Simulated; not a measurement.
The starting structures come from a database of crystals and need not be the phases stable at ambient conditions.

## Evanescent states of ScCl₃ (R-3, not sure to be the ambient phase, 8 atoms a cell, 25.8 Å³ an atom) along the normal of (001)

All values below come from r2SCAN (plane waves, PAW).

No gap correction and no spin-orbit coupling.

Energies count from the valence-band top; κ is the least over a 6×6 mesh across the current.

```
E (eV)  κ (1/Å)  where
------  -------  -----
0.10      0.111      Γ
0.30      0.187      Γ
0.50      0.235      Γ
0.70      0.271      Γ
0.90      0.299      Γ
1.10          …      Γ
1.30          …      Γ
1.50          …      Γ
1.70          …      Γ
1.90          …      Γ
2.10          …      Γ
2.30      0.397      Γ
2.50          …      Γ
2.70          …      Γ
2.90          …      Γ
3.10          …      Γ
3.30      0.403      Γ
3.50      0.397      Γ
3.70      0.388      Γ
3.90      0.374      Γ
4.10      0.223  off Γ
```

What belongs in the gaps?


- 1.10, κ (1/Å): 0.322
- 1.30, κ (1/Å): 0.341
- 1.50, κ (1/Å): 0.357
- 1.70, κ (1/Å): 0.370
- 1.90, κ (1/Å): 0.381
- 2.10, κ (1/Å): 0.390
- 2.50, κ (1/Å): 0.402
- 2.70, κ (1/Å): 0.405
- 2.90, κ (1/Å): 0.406
- 3.10, κ (1/Å): 0.406
